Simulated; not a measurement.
Starting structure for Cl on the 1x1 (0001) surface of hcp Co, ferromagnetic, one in a 2x1 cell, started at the site 'hollow Co-Co-Co over Co at depth 2.0 Å'.

```
CELL_PARAMETERS angstrom
      4.98583     0.00000     0.00000
     -1.24646     2.15893     0.00000
      0.00000     0.00000    25.50000
ATOMIC_POSITIONS crystal
  Co 0.33333 0.33333 0.38286
  Co 0.83333 0.33333 0.38286
  Co 0.16667 0.66667 0.45946
  Co 0.66667 0.66667 0.45946
  Co 0.33333 0.33333 0.54054
  Co 0.83333 0.33333 0.54054
  Co 0.16667 0.66667 0.61714
  Co 0.66667 0.66667 0.61714
  Cl 0.33333 0.33333 0.68930
```

Level of theory: PBE (plane waves to 420 eV, PAW).

Set-up: 9 atoms, 6.0 Å thick at the start under the adsorbate (thin: gaps and levels are the slab's own); mesh 7x14x1; 0.1 eV smearing; dipole correction on; 4 atoms held, the rest relaxed; held to the start's symmetry, so lower structures may exist; spin-polarised, no spin-orbit, no U, no dispersion correction. Held atoms (counted from 1): 1, 2, 3, 4.

**Question.** Which atoms move most when this structure relaxes, how far, and what energy is gained?

**Answer.** the energy falls by 0.032 eV. The run ends with a moment of 13.4 μB a cell. At the end it is bonded to 3 Co. In PBE it is, or lies within 0.03 eV of, the lowest of the starts that converged. Moves over a fifth of the largest (Å, atoms counted from 1):

```json
[
 {"atom": "Cl9", "Δx": "0.12", "Δy": "0.07", "Δz": "0.07"},
 {"atom": "Co7", "Δx": "-0.02", "Δy": "-0.01", "Δz": "0.04"},
 {"atom": "Co8", "Δx": "0.00", "Δy": "0.00", "Δz": "-0.03"}
]
```

Path of the relaxation:

| step | E − E_final (eV) | largest force component (eV/Å) |
|---|---|---|
| 1 | 0.032 | 0.357 |
| 2 | 0.017 | 0.249 |
| 3 | 0.001 | 0.058 |
| 4 | 0.000 | 0.037 |
| 5 | 0.000 | 0.006 |
